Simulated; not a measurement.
**S on the (10-10) surface of alpha quartz (every outer O closed by H; a constructed slab, bottom: O), one in a cell of 28 Å², started at the site 'over O at depth 0.9 Å'**

Host crystal: alpha quartz, with a band gap (PBE, scalar-relativistic without spin-orbit coupling).

Method: PBE (plane waves to 420 eV, PAW).

Model: 28-atom slab, 12.2 Å thick at the start with caps and adatoms under the adsorbate (thin: gaps and levels are the slab's own), 4x4x1 mesh, Fermi-Dirac 0.01 eV, dipole correction, 13 atoms held, the rest relaxed; no symmetry held; spin-polarised, no spin-orbit, no U, no dispersion correction. The starting moment vanished. At the end it is bonded to O. In PBE it is, or lies within 0.03 eV of, the lowest of the starts that converged.

```json
{
 "energy of the end state, in which the adsorbate paired with a surface O atom, against ⅛ S8(g)": "63.0 kcal/mol",
 "gap of the slab on its k-mesh": "1.88 eV",
 "highest filled level below the top vacuum level": "6.10 eV",
 "change of the step from the bottom to the top vacuum level, against the clean slab": "2.56 eV",
 "energy released by relaxation": "0.86 eV",
 "height of the binding atom over the mean of the host atoms within 0.3 Å of the top one": "0.388 Å",
 "magnetic moment of the cell": "0.00 μB",
 "largest move of a host atom": "1.31 Å",
 "caution": "the largest move is that of a capping H, whose OH group turns toward the S, so the energy and the change of the vacuum step include that turn; the Si and O atoms move far less",
 "note": "in the relaxation the adsorbate left its starting site by 0.8 Å",
 "cost": "around 20 core-minutes (rough)"
}
```

A negative adsorption energy means that the adsorbate is more stable on the surface than in its reference.
